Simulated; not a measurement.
Consider a (111) superlattice of 4 double layers of AlP and 5 of GaP (both in the zinc blende type), in-plane lattice that of GaAs; the cell holds Al4P9Ga5. Offsets are the edge of GaP less that of AlP.

Values marked by level come from PBE (plane waves to 420 eV, PAW); HSE06 (plane waves to 420 eV, PAW). Geometries and values that name no level are of the first. Scalar-relativistic, without spin–orbit coupling; PBE gaps are too small against experiment. Its k-point mesh 9×9×1, Fermi–Dirac width 0.01 eV. HSE06 ran on meshes of its own (6×6×2); its edges and gaps are taken over the mesh and over extra points off it, mostly where PBE has its edges.

Question: Predict its period, gap and band alignment.

Answer: period: 28.09 Å
in-plane lattice vector: 4.063 Å
strain of bulk AlP held on this lattice, in plane and along the normal: +4.32 %, then -2.06 %
strain of bulk GaP held on this lattice, in plane and along the normal: +4.36 %, then -1.65 %
PBE gap of the superlattice over the mesh and listed points off it: 0.86 eV
slope of the mean potential energy in AlP: +0.4 MV/cm × e
slope of the mean potential energy in GaP: -0.7 MV/cm × e
valence offset, GaP less AlP (PBE): +0.33 eV
conduction offset, GaP less AlP (PBE): -0.36 eV
alignment (PBE): type I (straddling)
valence offset, GaP less AlP (HSE06 edges on the PBE line-up): +0.39 eV
conduction offset, GaP less AlP (HSE06 edges on the PBE line-up): -0.25 eV
alignment (HSE06 edges on the PBE line-up): type I (straddling)
